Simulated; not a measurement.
The parent structure is BaAg2GeS4 (space group I-42m, No. 121; a = 6.846 Å, c = 8.279 Å). Axes: x, y, z lie along a, b, c of the conventional cell.

All numbers come from PBE/PAW, no spin-orbit coupling.

The change: an isotropic linear strain of −0.75 %; the atoms relax in the strained cell.

Problem. Predict the stress tensor and what it implies for the stiffness.

Solution. Stress of the strained cell less that of the base (GPa, compression positive):
```
   1.31    0.00    0.00
   0.00    1.31    0.00
   0.00    0.00    0.91
```

Then B = −ΔP/(ΔV/V₀) with ΔV/V₀ = -0.0223 gives secant stiffness values (nonlinear terms included at this strain): B (at held cell shape, above the free-shape value) ≈ 53 GPa.

No phonon test of stability was made.
